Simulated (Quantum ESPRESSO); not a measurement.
## Several settings converged on VH₂ (I4mm, 3 atoms in the cell)

```xyz
3
Lattice="1.4877 -1.4877 2.1039 1.4877 1.4877 2.1039 -1.4877 -1.4877 2.1039" Properties=species:S:1:pos:R:3 pbc="T T T"
V      0.0354    -0.0354     0.0000
H      0.0000    -4.4630     3.1558
H      0.0000    -1.4877     1.0519
```

Base method: PBEsol, PseudoDojo standard norm-conserving (PBESOL) pseudopotentials (plane waves; Quantum ESPRESSO).

Base settings: ecutwfc = 85 Ry; occupations = smearing; smearing = gaussian; degauss = 0.0073499 Ry; potentials = {V: V.upf, H: H.upf}; K_POINTS = automatic 9 9 9 0 0 0; conv_thr = 1e-09 Ry; mixing_beta = 0.7.

The count of work is k-points × plane waves × bands × iterations; it is no time. 

**Shifted k-point meshes**

In this ladder the same crystal is described by other primitive vectors, those of the face-centred cubic lattice: (0, 2.1039, 2.1039), (2.1039, 0, 2.1039) and (2.1039, 2.1039, 0) Å. The meshes divide this cell's reciprocal vectors, not those of the cell shown above.

Only quantities that move along the ladder and can be compared are tabulated.

```csv
K_POINTS,free energy less the last step's (meV/atom),pressure (GPa),largest difference of a force vector from the last step's (eV/Å),count of work / last
automatic 2 2 2 1 1 1,4.12,-4.72,0.016,0.0040
automatic 4 4 4 1 1 1,3.24,-5.26,0.004,0.027
automatic 6 6 6 1 1 1,0.28,-5.44,0.002,0.085
automatic 8 8 8 1 1 1,-0.14,-5.46,0.001,0.20
automatic 14 14 14 1 1 1,0.00,-5.45,0.000,1.0
```

Coarsest K_POINTS that holds the forces within 0.01 eV/Å of the last step, with all finer ones: automatic 4 4 4 1 1 1, at 0.027 of the last step's count of work; the step before is off by 0.016 eV/Å.

Coarsest K_POINTS that holds the free energy within 1 meV/atom of the last step, with all finer ones: automatic 6 6 6 1 1 1, at 0.085 of the last step's count of work; the step before is off by 3.2 meV/atom.

Coarsest K_POINTS that holds the pressure within 0.5 GPa of the last step, with all finer ones: automatic 4 4 4 1 1 1, at 0.027 of the last step's count of work; the step before is off by 0.73 GPa.

**The k-point mesh at a smearing width of 0.3 eV**

In this ladder: degauss = 0.02205 Ry.

Only quantities that move along the ladder and can be compared are tabulated.

| K_POINTS | free energy less the last step's (meV/atom) | pressure (GPa) | largest difference of a force vector from the last step's (eV/Å) | count of work / last |
|---|---|---|---|---|
| automatic 5 5 5 0 0 0 | 7.94 | -4.41 | 0.019 | 0.031 |
| automatic 7 7 7 0 0 0 | -0.34 | -5.17 | 0.002 | 0.074 |
| automatic 10 10 10 0 0 0 | -0.24 | -5.13 | 0.000 | 0.20 |
| automatic 18 18 18 0 0 0 | 0.00 | -5.09 | 0.000 | 1.0 |

Coarsest K_POINTS that holds the forces within 0.01 eV/Å of the last step, with all finer ones: automatic 7 7 7 0 0 0, at 0.074 of the last step's count of work; the step before is off by 0.019 eV/Å.

Coarsest K_POINTS that holds the free energy within 1 meV/atom of the last step, with all finer ones: automatic 7 7 7 0 0 0, at 0.074 of the last step's count of work; the step before is off by 7.9 meV/atom.

Coarsest K_POINTS that holds the pressure within 0.2 GPa of the last step, with all finer ones: automatic 7 7 7 0 0 0, at 0.074 of the last step's count of work; the step before is off by 0.69 GPa.

**The SCF threshold**

The mesh stays at the base's, so the ladder's end is converged at best in this setting alone.

Only quantities that move along the ladder and can be compared are tabulated.

```tsv
conv_thr	free energy less the last step's (meV/atom)	largest difference of a force vector from the last step's (eV/Å)	count of work / last
0.0073 Ry	3.50	0.008	0.27
7.3e-05 Ry	0.07	0.001	0.36
7.3e-07 Ry	0.00	0.000	0.55
1e-09 Ry	0.00	0.000	0.73
7.3e-14 Ry	0.00	0.000	1.0
```

Coarsest conv_thr that holds the free energy within 1 meV/atom of the last step, with all finer ones: 7.3e-05 Ry, at 0.36 of the last step's count of work; the step before is off by 3.5 meV/atom.

Coarsest conv_thr that holds the forces within 0.005 eV/Å of the last step, with all finer ones: 7.3e-05 Ry, at 0.36 of the last step's count of work; the step before is off by 0.008 eV/Å.

On the base run: the starting cell comes from a database of computed structures (which also holds hypothetical and non-ambient phases and stackings), without a prior relaxation at this level. Its lattice was rescaled by up to half a per cent. One atom was moved a little off its site on purpose. Spin polarisation is off. In the base run, with a pressure of about -5 GPa the cell is away from its equilibrium volume at this level.
